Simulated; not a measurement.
Na2Te: transverse stress against strain

Na2Te (antifluorite, Fm-3m, 31.705 Å³/atom and stress up to 0.01 GPa in the relaxed cell, cube axes along x, y and z) under a strain ε along a cube axis (axis z), the other axes held. PBEsol in a plane-wave DFT program (PAW, default set), 420 eV, 8×8×8 Γ-centred mesh, Fermi-Dirac smearing 0.05 eV; ions are relaxed, or left where forces stay under 0.02 eV/Å, within the symmetry of each cell. Stress is positive for a compressed cell.

Here s stands for strain and y for stress xx.

```csv
strain (%),stress xx (GPa)
-1.50,0.22
-1.00,0.14
-0.50,0.07
0.00,0.01
0.50,-0.06
1.00,-0.12
1.50,-0.18
3.00,?
```

The 7 complete rows are fitted with a straight line, y against s. Means: s 0, y 0.011. About the means, the sum of products is -0.92500 and the sum of squares of s is 7.0000; the slope is their ratio. Least squares gives y = 0.011 - 0.1321·s. Residuals (row less fit): 0.011, -0.003, -0.007, -0.001, -0.005, 0.001, 0.007; standard error 0.007 (degrees of freedom: 5). The slope gives the elastic constant C12 = 13.2 ± 0.3 GPa (± standard error of the fit, which holds the terms cut off).

Estimate the missing y (s = 3.00); what did the run itself give?

y = 0.011 - 0.1321 × 3.0 = -0.385 GPa. The calculation gives -0.35 GPa, 0.035 GPa above the prediction (6.1 % of the range of y in the table once this row is filled in). The row lies outside the fitted rows, so this is an extrapolation. From the scatter of the fitted rows alone, a prediction at this place has a standard error of 0.011 GPa, so the miss is 3.2 times that.

A polynomial of degree 2 through the 12 other runs of the series gives -0.35 there, so most of the miss is curvature that the fit leaves out. The start is a measured cell from the literature; how it stands against other phases or cation orders wasn't checked. Spin-orbit coupling is left out, which can shift these values for the heavy elements here. Rows are the converged runs of the series near zero and its far end, less any whose ions stayed unrelaxed beside relaxed ones; series whose fitted rows scatter by over a few per cent of the range, as at a crossing or softening among them, aren't shown in this form. Most that stay on the fit to the last digits aren't either.
